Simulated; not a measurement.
Base system: C in the graphite type structure (space group P6_3/mmc, No. 194; a = 2.465 Å, c = 6.729 Å; layered, stacked along the Cartesian z axis). Axes: x lies along a and z along c of the hexagonal cell.

Calculations: unnamed code, PBE-D3(BJ), PAW, cutoff 420 eV, no spin-orbit coupling, earlier PAW set.

For the base:

The pressure comes out as 0.0 GPa, the shortest interatomic distance is 1.423 Å and the band gap is zero.

Modification: the symmetric strain tensor [0.0095 -0.0001 0.0135; -0.0001 -0.0008 0.0024; 0.0135 0.0024 -0.0092], atoms relaxed at fixed cell.

Problem. How does this affect the pressure, energy relative to the base, shortest interatomic distance and band gap?

Solution. The pressure (mean of the normal stresses, compression positive) goes from zero to -3.7 GPa; the energy goes up by 2.8 meV/atom; the shortest interatomic distance hardly moves (1.423 Å against 1.424 Å); the band gap is still zero.

The mesh was chosen for an insulator and is coarse for the gapless case. Whether these cells are dynamically stable was not tested.
